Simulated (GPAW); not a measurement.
Band structure of CoGa (P1, 2 atoms in the cell).

```xyz
2
Lattice="2.8800 0.0000 0.0000 0.0000 2.8800 0.0000 0.0000 0.0000 2.8800" Properties=species:S:1:pos:R:3 pbc="T T T"
Ga     1.4308     1.5330     1.4064
Co     0.0092    -0.0930     0.0336
```

Level of theory: PBE, GPAW PAW datasets PBE (gpaw-data 1.0.1) (plane waves; GPAW).

Settings: mode = pw; ecut = 800 eV; xc = PBE; kpts = 9 9 9; mesh shift (steps) = 0 0 0; occupations.name = methfessel-paxton; occupations.width = 0.1 eV; occupations.order = 0; nbands = -6; convergence.forces = 0.001 eV/Å; symmetry.symmorphic = false; symmetry.tolerance = 0.0005; maxiter = 100; bandpath_npoints = 40.

The starting cell has typed, rounded lattice constants, without a prior relaxation at this level. Its atoms were displaced at random from the sites of space group no. 221. Spin polarisation is off.

Levels in eV from the Fermi level, bands 3 to 10:
```json
[
 {"point": "Γ", "3": "-2.62", "4": "-0.75", "5": "-0.73", "6": "-0.72", "7": "5.26", "8": "5.29", "9": "5.49", "10": "10.70"},
 {"point": "X", "3": "-2.34", "4": "-1.72", "5": "-1.71", "6": "-0.72", "7": "0.16", "8": "10.45", "9": "10.53", "10": "11.38"},
 {"point": "M", "3": "-3.18", "4": "-2.35", "5": "-1.26", "6": "-1.20", "7": "-0.23", "8": "2.32", "9": "3.12", "10": "11.76"},
 {"point": "R", "3": "-4.06", "4": "-0.20", "5": "-0.18", "6": "0.79", "7": "3.41", "8": "3.43", "9": "3.85", "10": "4.90"}
]
```

Bands cross the Fermi level along this path, so the cell is metallic at this level.
